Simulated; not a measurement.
## How the smallest direct gap on the k points sampled of SiC2N4 (Pn-3m, No. 224, 14 atoms in the cell; start mp-30160) moves with the method

No measured value is used here.

```
level (code)                                 value (eV)
-------------------------------------------  ----------
LDA                                       4.18
PBEsol                                    4.24
r²SCAN                                       ?
dielectric-dependent PBEsol hybrid        7.41
HSE06                                     5.57
PBE0                                         ?
```

Task: Some entries are withheld; supply them.

Result: 
- r²SCAN, value (eV): 4.78
- PBE0, value (eV): 6.31

Computed values are for a static lattice.  The dielectric-dependent PBEsol hybrid took an exact-exchange fraction of 0.383 (1/ε∞ as computed). Values are at the PBEsol cell. Cutoffs and k meshes differ between the levels. The program's density-functional and Hartree–Fock values are scalar-relativistic unless marked +SOC, with PAW data made under PBE.

A start named mp-… is a Materials Project structure, which need not be a measured phase.
